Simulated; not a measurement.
# Response to strain in CsSnI3

The reference is CsSnI3 in the cubic perovskite structure (space group Pm-3m, No. 221; a = 6.031 Å).

Strains are applied to the cell and any free atomic positions relax.

Calculations: plane-wave PAW DFT at the LDA level (unnamed code 420 eV), without spin-orbit coupling.

Computed cases, in order: the unstrained base; isotropic strain +0.60 %; isotropic strain +1.80 %; isotropic strain +2.40 %; isotropic strain +3.00 %.

Question: Between which two neighbouring cases does the band gap open or close?

Answer: Between isotropic strain +0.60 % (zero) and isotropic strain +1.80 % (0.16 eV). The whole series: the unstrained base: zero; isotropic strain +0.60 %: zero; isotropic strain +1.80 %: 0.16 eV; isotropic strain +2.40 %: 0.24 eV; isotropic strain +3.00 %: 0.31 eV.

Spin-orbit coupling, missing from the scalar runs, can matter with I. Stability against distortions was not tested. All final runs are without spin polarisation. Many cubic perovskites are stable only at high temperature; tilts and polar distortions were not tested. A zero or small gap of CsSnI3 can be the functional's error rather than a property of the material.
